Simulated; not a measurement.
The (100) surface of zinc-blende ZnS in its 1x1 cell (cut with top plane Zn, bottom plane Zn), relaxed from an ideal cut (the real face may reconstruct), outermost plane spacing 1.36 Å in the ideal cut (one of several cuts of this face), with 1 Zn a cell over the bulk's ratio

These are PBE (plane waves to 420 eV, PAW) values and carry that method's errors.

Slab: 9 atoms, S4Zn5, 10.9 Å thick at the start; k 7x7x1, smearing 0.025 eV, dipole-corrected; all atoms relaxed; held to the start's symmetry, so lower structures may exist; no spin (no spin-polarised run to compare, though such a face may carry moments), no spin-orbit, no U. The slab shows no gap over 0.04 eV on its mesh.

The work function of the top face comes out as 4.50 eV. The ionisation potential (bulk valence edge below the top vacuum level) comes out as 5.93 eV and the energy released by relaxation is 0.018 eV. The cost is about 4 core-minutes (a rough figure).
